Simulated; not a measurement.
Fluorite ZrO2 (high-temperature phase): band gap by level of theory

No measured value is used here.

| level (code) | value (eV) | cell (Å³/atom) |
|---|---|---|
| LDA+SOC | 3.25 (indirect) | 10.99 |
| PBE+SOC | 3.36 (indirect) | 10.99 |
| PBEsol+SOC | 3.29 (indirect) | 10.99 |
| PBE-D3(BJ) | 3.36 | 10.97 |
| r²SCAN+SOC | 3.89 (indirect) | 10.99 |
| HSE06+SOC | ___ | 10.99 |
| PBE0 | ___ | 10.99 |
| Hartree–Fock | 13.86 | 11.07 |

Problem. Complete the blanks.

Solution. 
- HSE06+SOC, value (eV): 4.98 (indirect)
- PBE0, value (eV): 5.73

Computed values are for a static lattice. Spin–orbit coupling is included only where a level's name says +SOC; with heavier elements it mostly lowers gaps and can invert bands.  LDA+SOC, PBE+SOC, PBEsol+SOC, PBE-D3(BJ), r²SCAN+SOC, HSE06+SOC, PBE0, Hartree–Fock: symmetry holds this phase in the static calculation, where it need not be a minimum. PBE-D3(BJ): the gap is read on the k mesh or supercell of the run alone and can be too large. Values are at one published cell, taken from a first-principles study; PBE-D3(BJ) at the level's own equilibrium cell; Hartree–Fock at the level's own equilibrium cell. Cutoffs and k meshes differ between the levels. The program's density-functional and Hartree–Fock values are scalar-relativistic unless marked +SOC, with PAW data made under PBE.
